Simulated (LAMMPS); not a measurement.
Consider a symmetric tilt boundary about [1-10] in Mo (bcc), boundary plane (112) of one grain on (-1-12) of the other (0 K).

Model: classical force field (static), pair style meam, file MoCoNiVFeAlCr_2nn.meam, run in LAMMPS.

```json
{
  "boundary energy (lowest found)": "0.377 J/m²",
  "excess_volume": "0.04 Å",
  "Σ": "3",
  "rotation_about_the_axis": "70.53 °",
  "disorientation (full cubic symmetry)": "60.00 °",
  "largest_excess_energy_of_an_atom": "0.13 eV",
  "lattice constant at 0 K": "3.147 Å",
  "cost": "roughly 80 core-seconds"
}
```

Potential: file MoCoNiVFeAlCr_2nn.meam of the LAMMPS distribution; its header cites Wang, J., Kwon, H., Kim, H.S. et al. A neural network model for high entropy alloy design. npj Comput Mater 9, 60 (2023).
